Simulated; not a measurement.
Total energies of slabs of the (111) face of fcc Pd (6.735 Å² a face), relaxed in the 1x1 cell at growing thickness on one mesh; they count from the potentials' own zero. For a series of one composition E(N) = N·e + 2γA once the faces are apart.

Computed with PBE (plane waves to 420 eV, PAW).

```json
[
 {"slab": "2 atoms", "atoms N": "2", "E (eV)": "-13944.574"},
 {"slab": "3 atoms", "atoms N": "3", "E (eV)": "-20917.408"},
 {"slab": "4 atoms", "atoms N": "4", "E (eV)": "-27890.279"},
 {"slab": "5 atoms", "atoms N": "5", "E (eV)": "-34863.139"},
 {"slab": "6 atoms", "atoms N": "6", "E (eV)": "?"},
 {"slab": "7 atoms", "atoms N": "7", "E (eV)": "-48808.845"},
 {"slab": "8 atoms", "atoms N": "8", "E (eV)": "-55781.700"},
 {"slab": "10 atoms", "atoms N": "10", "E (eV)": "-69727.409"},
 {"slab": "12 atoms", "atoms N": "12", "E (eV)": "-83673.113"},
 {"slab": "16 atoms", "atoms N": "16", "E (eV)": "-111564.531"}
]
```

Question: Fit a straight line y = a·x + b by least squares to the 9 complete rows (x: atoms N; y: E (eV)).

Answer: the means are x̄ = 7.4444444 and ȳ = -51907.88867; Σ(x − x̄)² = 168.22 and Σ(x − x̄)(y − ȳ) = -1172989.10, so a = -6972.85462 and b = ȳ − a·x̄ = 1.1402. The largest residual is 0.0157. The slope is the bulk energy an atom on this mesh, and γ = b/2A = 1.36 J/m² (1 eV/Å² = 16.02 J/m²); the thickest slab against a separate bulk run gives 1.38 J/m².

Question: What does the line predict for the withheld row, 6 atoms, and what did the calculation give?

Answer: the line gives -41835.988; the calculation gave -41835.982, a miss of 0.006, of the size of the fitted rows' scatter and rounding.
